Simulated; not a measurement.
Amorphous Si32O32, 64 atoms at 2.37 g/cm³, one PBE-relaxed geometry, zone centre. Methods: PBE, scalar-relativistic without spin-orbit coupling; r2SCAN, scalar-relativistic without spin-orbit coupling; HSE06, scalar-relativistic without spin-orbit coupling. Plane waves to 420 eV (r2SCAN 500 eV); exact exchange is cut at the cell's faces. The usual formal charges leave 64 electrons over, so the level spacing at the Fermi energy parts defect or band states and needn't be the band gap. At PBE the bands' dispersion over a 2×2×2 mesh takes away most of the zone-centre spacing, so the zone-centre values compare the methods at one k-point and are not converged gaps. The higher rungs were started with moments on some atoms, which died out.

Preparation: random packing, a CHGNet melt and quench, and a DFT relaxation. O atoms were pushed apart under 1.9 Å during the dynamics, to hinder bonds among them. The hot cell started wider than the set density and was brought back towards it in steps. It is the lowest in DFT energy of 2 quenches. It is a model cell: composition and starting density were chosen by hand, and all elements were melted together. No dispersion term was used. Its density started from a set value of 2.17 and ended at 2.37 g/cm³. The quench (nominally 730 K/ps over its main leg) was far faster than any real one, so the model tends to hold more defects than a real film. One small periodic cell is one sample of the glass; other quenches scatter about these values. Volume and shape were free in the relaxation. On a 2×2×2 Γ-centred mesh force components of up to 0.32 eV/Å stay, since the relaxation ran on the zone centre alone.

The relaxation ran on the zone centre alone. At PBE the level spacing at the Fermi energy is 0.10 eV on a 2×2×2 Γ-centred mesh, and the spacing at the zone centre alone 1.09 eV.

**Question.** What zone-centre spacing does r2SCAN give, roughly?

**Answer.** 1.17 eV (+0.08 eV against PBE).

**Question.** What zone-centre spacing does HSE06 give, roughly?

**Answer.** 1.53 eV (+0.44 eV against PBE).

The highest filled and the lowest empty state spread over these numbers of atoms (participation numbers): PBE: 19.6 and 14.9; r2SCAN: 17.5 and 14.1; HSE06: 16.4 and 13.0.
